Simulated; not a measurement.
**How the formation enthalpy of BAs (model structure, started from the PtS type, P4₂/mmc, No. 131, 4 atoms in the cell) moves with the method**

No measured value is used here.

```csv
level (code),value (eV/atom)
PBE,0.891
PBEsol,0.865
PBE-D3(BJ),0.888
```

PBE, PBEsol, PBE-D3(BJ): an element's reference phase differs from the standard state of thermochemical tables. Each level is taken at its own relaxed cell. The program's density-functional and Hartree–Fock values are scalar-relativistic unless marked +SOC, with PAW data made under PBE.

A model structure was made by putting elements into a prototype or built by hand; it is no filed structure, need not be a known phase, and can be a saddle point held by its symmetry.

The program is a code for electronic structure.
